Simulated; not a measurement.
## VBiO4: pressure series

The parent structure is VBiO4 (space group I4_1/a, No. 88).

```yaml
crystal:
  lattice:
    - [-2.58313, 2.58313, 5.88971]
    - [2.58313, -2.58313, 5.88971]
    - [2.58313, 2.58313, -5.88971]
  atoms:
    - { symbol: Bi, position: [0.75000, 0.25000, 0.50000] }
    - { symbol: Bi, position: [0.00000, 0.00000, 0.00000] }
    - { symbol: V, position: [0.25000, 0.75000, 0.50000] }
    - { symbol: V, position: [0.50000, 0.50000, 0.00000] }
    - { symbol: O, position: [0.07894, 0.96643, 0.38920] }
    - { symbol: O, position: [0.57723, 0.68974, 0.61080] }
    - { symbol: O, position: [0.71643, 0.82723, 0.38749] }
    - { symbol: O, position: [0.43974, 0.32894, 0.61251] }
    - { symbol: O, position: [0.67106, 0.28357, 0.11080] }
    - { symbol: O, position: [0.17277, 0.56026, 0.88920] }
    - { symbol: O, position: [0.03357, 0.42277, 0.11251] }
    - { symbol: O, position: [0.31026, 0.92106, 0.88749] }
```

Cell and atoms are relaxed at each pressure.

All numbers come from PBE (PAW, no SOC).

| P (GPa) | V (Å³/atom) |
|---|---|
| -2.00 | 13.325 |
| -1.00 | 13.209 |
| 0.90 | 13.006 |
| 2.10 | 12.887 |
| 4.49 | 12.665 |
| 8.99 | 12.299 |

**Question.** Fit a third-order Birch–Murnaghan equation of state.

**Answer.** Least squares on P(V) = (3B₀/2)[(V₀/V)^(7/3) − (V₀/V)^(5/3)]·[1 + (3/4)(B₀′ − 4)((V₀/V)^(2/3) − 1)] gives V₀ = 13.10 Å³/atom, B₀ = 122 GPa and B₀′ = 4.8.

Between the base and pressure 9 GPa the gap moves from 2.25 eV to 2.04 eV, a mean slope of -23 meV/GPa.

Spin-orbit coupling, missing from the scalar runs, can matter with Bi. Load acts through the strain it causes; cell and atoms are relaxed under it. No phonon test of stability was made. No other phases were tried under pressure. Vanadium is V⁵⁺ (d⁰) here, so the compound is a closed-shell insulator, and all final runs are without spin polarisation.
